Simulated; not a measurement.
**(Al,Ga)As: AlGaAs$_{2}$**

A 16-atom cell of (Al,Ga)As started in the zinc blende structure, site fractions Al 0.500, Ga 0.500, short-range order -0.33 in the first shell of the mixed sites (0 is random, a negative value favours unlike neighbours), space group P-4m2 at the end, an ordered arrangement that its symmetry holds.

The mixing enthalpy is taken against the end members in the zinc blende type, relaxed in the same cell and mesh.

Values marked by level come from PBE (plane waves to 420 eV, PAW); HSE06 (plane waves to 420 eV, PAW). Geometries and values that name no level are of the first. Spin–orbit coupling is left out; PBE gaps are too small against experiment. Its k-point mesh 4×4×4, Fermi–Dirac width 0.01 eV. HSE06 ran on meshes of its own (3×3×3); its edges and gaps are taken over the mesh and over extra points off it, mostly where PBE has its edges.

```
Property                                                                                               Result
----------------------------------------------------------  -------------------------------------------------
volume per atom                                                                                      23.60 Å³
As–Ga bonds                                                      2.490 Å on average, from 2.490 to 2.490 (16)
Al–As bonds                                                      2.479 Å on average, from 2.479 to 2.479 (16)
mixing enthalpy per site of the mixed sublattice                                                        7 meV
departure of the mean lattice parameter from Vegard's line  under 0.15 %, inside the noise of the relaxations
PBE gap over the mesh and listed points off it                                                        0.86 eV
HSE06 gap (3×3×3 mesh)                                                                                1.69 eV
```

```
CELL_PARAMETERS angstrom
      0.00000     5.73187     5.73976
      5.73976     0.00000     5.73976
      5.73976     5.73187     0.00000
ATOMIC_POSITIONS crystal
  Ga 0.00000 0.00000 0.00000
  Al 0.00000 0.00000 0.50000
  Ga 0.00000 0.50000 0.00000
  Al 0.00000 0.50000 0.50000
  Al 0.50000 0.00000 0.00000
  Ga 0.50000 0.00000 0.50000
  Al 0.50000 0.50000 0.00000
  Ga 0.50000 0.50000 0.50000
  As 0.12584 0.12416 0.12584
  As 0.12416 0.12584 0.62416
  As 0.12584 0.62416 0.12584
  As 0.12416 0.62584 0.62416
  As 0.62416 0.12584 0.12416
  As 0.62584 0.12416 0.62584
  As 0.62416 0.62584 0.12416
  As 0.62584 0.62416 0.62584
```
